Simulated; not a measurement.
## How the cohesive energy of CsCl-type ZrRu moves with the method

No measured value is used here.

| level (code) | value (eV/atom) | cell (Å³/atom) |
|---|---|---|
| LDA | 8.74 | 16.52 |
| PBE | 7.13 | 17.48 |
| PBEsol | 7.92 | 16.88 |
| PBE-D3(BJ) | ? | 16.95 |

Problem. Complete the blanks.

Solution. 
- PBE-D3(BJ), value (eV/atom): 7.72

Each level is taken at its own relaxed cell. The program's density-functional and Hartree–Fock values are scalar-relativistic unless marked +SOC, with PAW data made under PBE.
